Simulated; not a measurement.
Input:

End structure of the (102) (indexed on the two-atom tetragonal cell) surface of TiAl in its 1x1 cell (cut with top plane Ti, bottom plane Ti), outermost plane spacing 0.83 Å in the ideal cut (one of several cuts of this face), with 1 Ti a cell over the bulk's ratio:

```yaml
crystal:
  lattice:
    - [2.82550, 0.00000, 0.00000]
    - [0.00000, 6.96244, 0.00000]
    - [0.00000, 0.00000, 26.00000]
  atoms:
    - { symbol: Ti, position: [0.50000, 0.33918, 0.31613] }
    - { symbol: Al, position: [0.00000, 0.67201, 0.33699] }
    - { symbol: Ti, position: [0.50000, 0.00876, 0.37557] }
    - { symbol: Al, position: [0.00000, 0.34180, 0.40559] }
    - { symbol: Ti, position: [0.50000, 0.67637, 0.43393] }
    - { symbol: Al, position: [0.00000, 0.00924, 0.46936] }
    - { symbol: Ti, position: [0.50000, 0.34717, 0.50000] }
    - { symbol: Al, position: [0.00000, 0.68511, 0.53064] }
    - { symbol: Ti, position: [0.50000, 0.01797, 0.56607] }
    - { symbol: Al, position: [0.00000, 0.35255, 0.59441] }
    - { symbol: Ti, position: [0.50000, 0.68559, 0.62443] }
    - { symbol: Al, position: [0.00000, 0.02234, 0.66301] }
    - { symbol: Ti, position: [0.50000, 0.35517, 0.68387] }
```

Slab: 13 atoms, Al6Ti7, 9.9 Å thick at the start (thin: gaps and levels are the slab's own); k 13x6x1, smearing 0.1 eV, dipole-corrected; all atoms relaxed; held to the start's symmetry, so lower structures may exist; no spin, no spin-orbit, no U.

Question: What work function of the top face does PBE run with an electronic-structure code give?

Answer: 3.72 eV
